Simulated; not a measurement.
We look at the formation energy of CoPt (P4/mmm) from the elements. Reaction: Co (hcp) + Pt (fcc) → CoPt (P4/mmm). A negative value means that the right-hand side lies lower. The value is per atom of the solid.

CoPt (P4/mmm), 2 atoms in the cell; spin state with PBE: net moment 2.3 μB a cell. Conventional cell: a = b = 2.6969 Å, c = 3.7225 Å, α = β = γ = 90.00°.

Co (hcp, P6₃/mmc), 2 atoms in the cell; spin state with PBE: parallel moments, net moment 3.2 μB a cell.

Setting: static, neutral cells (PAW) whose structures rest at the PBE level. The program runs with its default PAW set. Other levels take these structures, unless marked own geometry. The lattices are those relaxed with PBE, so at other levels the solids can be strained, which adds to the spread. A dispersion term (D3(BJ), or D4 for r2SCAN) was computed beside these levels and is taken off wherever the name lacks it. Spin-orbit coupling is left out. No search over spin orders was made beyond those shown. Where moments are parallel, another order may lie lower. The state moves with the level: Co (hcp) has a net moment of 3.5 μB with r2SCAN (own geometry) and 3.2 μB with PBE.

Levels: PBE, PBE+D3(BJ), LDA, PBEsol, RPBE, r2SCAN (own geometry).

At which levels does the right-hand side lie lower?

downhill: PBE (-0.08), PBE+D3(BJ) (-0.07), LDA (-0.05), PBEsol (-0.07), RPBE (-0.10), r2SCAN (own geometry) (-0.15) (values in eV/atom; within 0.02 eV/atom of zero counts as too close to call). The levels span 0.10 eV/atom, from r2SCAN (own geometry) (-0.15) to LDA (-0.05).
